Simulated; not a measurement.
Levels about the gap of amorphous alumina (Al42O63) (105 atoms in a cell of 1121 Å³, 3.17 g/cm³; zone centre alone, so wide bands show as single levels with stretches between that a denser mesh fills), at the geometry that PBE relaxed, where it gives 0.0 GPa on a denser mesh. The participation number counts the atoms over which a state spreads; weights are charges in smoothed Voronoi cells. The levels come from a single point, so bond lengths are those of that geometry. Method of the levels: PBE, scalar-relativistic without spin-orbit coupling. Sampling: the zone centre alone; Fermi-Dirac width 0.02 eV; no spin polarisation. At PBE the levels at the filled edge of the gap are localised (band-tail or defect states), and the nearest spread-out levels lie 4.0 eV apart at the zone centre.

A CHGNet melt-quench gave the starting glass, which DFT then relaxed. O atoms were pushed apart under 1.9 Å during the dynamics, to hinder bonds among them. The hot cell started wider than the set density and was brought back towards it in steps. It is the lowest in DFT energy of 2 quenches. It is a model cell: composition and starting density were chosen by hand, and all elements were melted together. No dispersion term was used. Its density started from a set value of 3.19 and ended at 3.17 g/cm³. The quench (nominally 110 K/ps over its main leg) was far faster than any real one, so the model tends to hold more defects than a real film. One small periodic cell is one sample of the glass; other quenches scatter about these values. Volume and shape were free in the relaxation.

```csv
"E - E(highest filled), eV",filling,participation number,largest on,weight O,weight Al
-0.77,filled,15.2,"O, 3 neighbours",0.96,0.04
-0.76,filled,27.8,"O, 3 neighbours",0.95,0.05
-0.70,filled,15.3,"O, 3 neighbours",0.95,0.05
-0.63,filled,6.5,"O, 3 neighbours",0.95,0.05
-0.57,filled,7.8,"O, 2 neighbours",0.94,0.06
-0.49,filled,9.1,"O, 2 neighbours",0.95,0.05
0.00,filled,2.1,"O, 2 neighbours",0.95,0.05
3.28,empty,93.2,"Al, 4 neighbours",0.59,0.41
5.14,empty,43.1,"Al, 4 neighbours",0.60,0.40
5.28,empty,43.6,"Al, 4 neighbours",0.60,0.40
5.37,empty,58.5,"Al, 4 neighbours",0.61,0.39
5.50,empty,60.5,"Al, 4 neighbours",0.62,0.38
5.56,empty,67.1,"O, 3 neighbours",0.64,0.36
5.67,empty,57.3,"Al, 5 neighbours",0.62,0.38
```

Most localised among these is the filled level at +0.00 eV, on a O atom, which has 2 neighbours (Al 1.71 Å, Al 1.79 Å).
